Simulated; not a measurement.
# Ge: pressure series

Start from Ge in its metastable ST12 form, not the diamond structure (space group P4_32_12, No. 96; a = 5.929 Å, c = 6.954 Å).

Cell and atoms are relaxed at each pressure.

All numbers come from PBEsol, no spin-orbit coupling.

Notes on the quantities. band gap: the Kohn–Sham gap, which PBEsol tends to underestimate.

| variant | lattice parameter a | c/a ratio | band gap |
|---|---|---|---|
| base | 5.929 Å | 1.173 | 0.45 eV |
| P = −2 GPa | 5.984 Å | 1.185 | 0.36 eV |
| P = −1 GPa | 5.955 Å | 1.179 | 0.41 eV |
| P = 0.3 GPa | 5.922 Å | 1.171 | 0.46 eV |
| P = 0.7 GPa | 5.912 Å | 1.169 | 0.48 eV |
| P = 1.5 GPa | (withheld) | (withheld) | 0.49 eV |
| P = 3 GPa | 5.861 Å | 1.160 | 0.50 eV |
| P = 5 GPa | 5.820 Å | 1.154 | 0.47 eV |
| P = 7.5 GPa | 5.774 Å | 1.149 | 0.40 eV |
| P = 10 GPa | 5.732 Å | 1.145 | 0.34 eV |

**Question.** Fill in the withheld entries from the trend.

**Answer.** 
- P = 1.5 GPa, lattice parameter a: 5.894 Å
- P = 1.5 GPa, c/a ratio: 1.166

Relaxations can't break the symmetry they start with, and stability was not tested.
